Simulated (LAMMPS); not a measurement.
One test with several potentials: a wire of SiC (zinc blende), 30 Å across along [001] of the conventional cell, pulled at 1e+09 /s and 300 K to an engineering strain of 0.35.

Potentials compared:
- SiC.gw: classical MD, pair style gw, file SiC.gw (LAMMPS)
- SiCGe.tersoff-Si(D)-C: classical MD, pair style tersoff, file SiCGe.tersoff (SiCGe.tersoff-Si(D)-C) (LAMMPS); Tersoff, Phys Rev B, 39, 5566 (1989)
- SiC_Erhart-Albe.tersoff: classical MD, pair style tersoff, file SiC_Erhart-Albe.tersoff (LAMMPS); Erhart and Albe, Phys Rev B, 71, 035211 (2005)

```tsv
potential	Young's modulus
SiC.gw	61 GPa
SiCGe.tersoff-Si(D)-C	400 GPa
SiC_Erhart-Albe.tersoff	280 GPa
```

Caution: the potential's cutoff function between first and second neighbours stiffens stretched bonds, which raises strength and failure strain.

Caution: nuclei are classical, which matters for such light atoms.
